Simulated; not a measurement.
Related cells compared by their band gap.

Cell A: GaN (wurtzite, P6₃mc), 4 atoms in the cell, k-point mesh 12×12×8 on the run's own vectors.
```
GaN
1.0
    3.21837     0.00000     0.00000
   -1.60919     2.78719     0.00000
    0.00000     0.00000     5.24316
Ga N
2 2
Direct
  0.66667   0.33333   0.49913
  0.33333   0.66667   0.99913
  0.66667   0.33333   0.87587
  0.33333   0.66667   0.37587
```

Cell B: GaAs (wurtzite, P6₃mc), 4 atoms in the cell; this is a cell whose start was taken from, or built on, an entry of a structure database, and that this text hasn't matched to a measured one, k-point mesh 12×12×6 on the run's own vectors.
```yaml
crystal:
  lattice:
    - [4.04925, 0.00000, 0.00000]
    - [-2.02462, 3.50675, 0.00000]
    - [0.00000, 0.00000, 6.67338]
  atoms:
    - { symbol: Ga, position: [0.33333, 0.66667, 0.99992] }
    - { symbol: Ga, position: [0.66667, 0.33333, 0.49992] }
    - { symbol: As, position: [0.33333, 0.66667, 0.37408] }
    - { symbol: As, position: [0.66667, 0.33333, 0.87408] }
```

All numbers come from an electronic-structure code, plane waves with PAW, the program's default PAW set, cutoff 500 eV. The structures are at rest with PBE; other levels are single points on them. Neutral cells; Fermi-Dirac smearing of at most 0.05 eV in the solids, energies taken to zero width. The lattices are those relaxed with PBE, so at other levels the solids can be strained. The runs are scalar-relativistic, without spin-orbit coupling. A dispersion term ran beside these levels; it doesn't touch the electrons. Gaps are highest filled to lowest empty Kohn-Sham level on the run's k-point mesh, states of defects and surfaces included; edges off the mesh make the true gap smaller, and under 0.08 eV counts as none; a gap is called direct where the least direct separation is within 0.02 eV of it.

What does r2SCAN give for the band gap of each cell (eV)?


```csv
cell,r2SCAN
A,2.12 (direct)
B,0.65 (direct)
```

With r2SCAN the value of A exceeds that of B by 1.47 eV.
